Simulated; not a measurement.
A 189-atom cell of Ga on the Zn site + Zn on the Ga site in crystalline InGaZnO4 (ordered Ga and Zn layers), charge 0, off equilibrium (a step of a relaxation). The numbers are results of PBE, PAW (plane waves to 420 eV), not measurements. Γ-point k-points, no spin polarisation. The relaxation began from host sites, with small random moves.

```
189
Lattice="-5.034 8.719 0.000 10.068 0.000 0.000 0.000 0.000 -26.111" Properties=species:S:1:pos:R:3 pbc="T T T"
In    -0.005     0.025    -0.094
In     1.682     0.967   -17.486
In     0.004     1.964    -8.776
Ga     0.000    -0.004   -20.550
Ga     1.679     0.973   -11.839
Zn     0.000     1.969    -3.159
Ga    -0.009     0.003    -5.662
Zn     1.674     0.962   -23.118
Zn    -0.005     1.937   -14.413
O     -0.010    -0.037    -3.264
O      0.003    -0.026    -7.617
O      0.000     0.000   -18.567
O      0.003    -0.001   -22.540
O      1.660     0.966    -9.847
O      1.676     0.973   -13.830
O      1.678     0.970   -20.564
O      1.696     0.970   -25.113
O      0.003     1.912    -1.143
O      0.025     1.903    -5.200
O      0.000     1.940   -11.845
O     -0.001     1.940   -16.406
In     3.359    -0.003    -0.083
In     5.037     0.968   -17.489
In     3.360     1.947    -8.790
Ga     3.359     0.004   -20.551
Ga     5.030     0.968   -11.841
Ga     3.365     1.968    -3.149
Zn     3.361     0.009    -5.746
Zn     5.037     0.962   -23.120
Zn     3.358     1.937   -14.420
O      3.377    -0.019    -3.200
O      3.342     0.004    -7.700
O      3.351    -0.001   -18.565
O      3.359    -0.004   -22.541
O      5.026     0.964    -9.858
O      5.037     0.968   -13.834
O      5.032     0.964   -20.556
O      5.032     0.967   -25.112
O      3.362     1.929    -1.183
O      3.380     1.944    -5.131
O      3.353     1.940   -11.848
O      3.354     1.938   -16.407
In     6.710    -0.001    -0.080
In     8.396     0.964   -17.493
In     6.716     1.937    -8.781
Ga     6.711     0.002   -20.548
Ga     8.394     0.975   -11.836
Ga     6.682     1.951    -3.166
Zn     6.718    -0.025    -5.672
Zn     8.387     0.965   -23.113
Zn     6.713     1.941   -14.410
O      6.693    -0.014    -3.212
O      6.721     0.002    -7.699
O      6.711    -0.002   -18.565
O      6.705     0.002   -22.531
O      8.410     0.970    -9.848
O      8.392     0.973   -13.822
O      8.389     0.963   -20.556
O      8.368     0.961   -25.102
O      6.702     1.923    -1.187
O      6.695     1.930    -5.129
O      6.713     1.940   -11.844
O      6.708     1.937   -16.410
In    -1.655     2.890    -0.119
In     0.004     3.876   -17.493
In    -1.678     4.854    -8.783
Ga    -1.684     2.912   -20.548
Ga     0.003     3.878   -11.836
Ga    -1.675     4.831    -3.155
Zn    -1.683     2.938    -5.732
Zn    -0.005     3.870   -23.123
Zn    -1.671     4.842   -14.418
O     -1.678     2.924    -3.212
O     -1.680     2.910    -7.698
O     -1.677     2.908   -18.564
O     -1.679     2.902   -22.541
O      0.004     3.887    -9.866
O      0.000     3.871   -13.834
O      0.002     3.876   -20.561
O     -0.002     3.879   -25.116
O     -1.680     4.852    -1.168
O     -1.686     4.861    -5.153
O     -1.680     4.845   -11.858
O     -1.677     4.842   -16.404
In     1.665     2.900    -0.102
In     3.357     3.875   -17.495
In     1.683     4.853    -8.779
Ga     1.676     2.902   -20.551
Ga     3.353     3.874   -11.842
Ga     1.674     4.835    -3.152
Zn     1.707     2.915    -5.720
Zn     3.350     3.874   -23.123
Zn     1.678     4.851   -14.412
O      1.697     2.942    -3.206
O      1.678     2.907    -7.705
O      1.679     2.905   -18.570
O      1.681     2.907   -22.539
O      3.350     3.880    -9.866
O      3.361     3.874   -13.837
O      3.353     3.874   -20.558
O      3.351     3.867   -25.127
O      1.681     4.851    -1.172
O      1.687     4.862    -5.158
O      1.679     4.845   -11.860
O      1.683     4.843   -16.410
In     5.036     2.896    -0.083
In     6.711     3.876   -17.494
In     5.036     4.844    -8.789
Ga     5.029     2.905   -20.552
Ga     6.711     3.873   -11.841
Ga     5.028     4.846    -3.140
Zn     5.033     2.904    -5.716
Zn     6.714     3.879   -23.135
Zn     5.031     4.842   -14.408
O      5.039     2.905    -3.169
O      5.033     2.910    -7.719
O      5.033     2.905   -18.574
O      5.033     2.905   -22.541
O      6.717     3.872    -9.861
O      6.709     3.871   -13.827
O      6.716     3.874   -20.561
O      6.721     3.862   -25.129
O      5.036     4.847    -1.171
O      5.034     4.847    -5.142
O      5.037     4.850   -11.846
O      5.034     4.843   -16.409
In    -3.355     5.810    -0.080
In    -1.678     6.778   -17.485
In    -3.342     7.738    -8.798
Ga    -3.356     5.819   -20.551
Ga    -1.675     6.782   -11.847
Ga    -3.338     7.720    -3.124
Zn    -3.361     5.822    -5.709
Zn    -1.681     6.780   -23.116
Zn    -3.356     7.756   -14.408
O     -3.351     5.812    -3.189
O     -3.365     5.818    -7.716
O     -3.355     5.814   -18.570
O     -3.359     5.807   -22.550
O     -1.665     6.787    -9.869
O     -1.674     6.786   -13.841
O     -1.682     6.777   -20.563
O     -1.670     6.779   -25.116
O     -3.345     7.742    -1.169
O     -3.384     7.750    -5.156
O     -3.353     7.750   -11.852
O     -3.359     7.749   -16.407
In     0.002     5.811    -0.086
In     1.677     6.779   -17.493
In     0.005     7.755    -8.774
Ga    -0.005     5.811   -20.555
Ga     1.678     6.778   -11.843
Ga    -0.006     7.744    -3.145
Zn    -0.002     5.816    -5.723
Zn     1.679     6.775   -23.110
Zn     0.002     7.758   -14.413
O      0.000     5.813    -3.187
O     -0.002     5.812    -7.719
O     -0.002     5.813   -18.568
O     -0.003     5.816   -22.536
O      1.677     6.780    -9.868
O      1.677     6.782   -13.838
O      1.682     6.780   -20.560
O      1.671     6.783   -25.109
O     -0.002     7.749    -1.172
O      0.003     7.748    -5.155
O      0.003     7.755   -11.853
O     -0.002     7.750   -16.411
In     3.347     5.812    -0.076
In     5.037     6.778   -17.491
In     3.344     7.745    -8.782
Ga     3.351     5.809   -20.548
Ga     5.033     6.788   -11.842
Ga     3.383     7.752    -3.128
Zn     3.360     5.810    -5.707
Zn     5.032     6.780   -23.123
Zn     3.358     7.746   -14.415
O      3.358     5.808    -3.199
O      3.367     5.822    -7.709
O      3.361     5.816   -18.571
O      3.361     5.808   -22.540
O      5.034     6.801    -9.855
O      5.031     6.784   -13.828
O      5.040     6.783   -20.565
O      5.033     6.793   -25.125
O      3.342     7.735    -1.145
O      3.376     7.771    -5.180
O      3.361     7.751   -11.848
O      3.352     7.750   -16.405
```

**Question.** Which atoms (counted from 1) feel the largest forces, and how much energy is released by the end of this relaxation?

**Answer.** 
```csv
atom,Fx,Fy,Fz,size (eV/Å)
O19,-0.17,-0.99,-1.32,1.66
O73,-1.32,0.45,-0.02,1.40
O10,0.36,-0.95,-0.23,1.05
O145,-0.64,0.61,-0.52,1.03
Ga48,0.99,0.05,0.25,1.02
O94,0.98,0.24,-0.02,1.01
```
Relaxation lowers the energy by 0.49 eV.
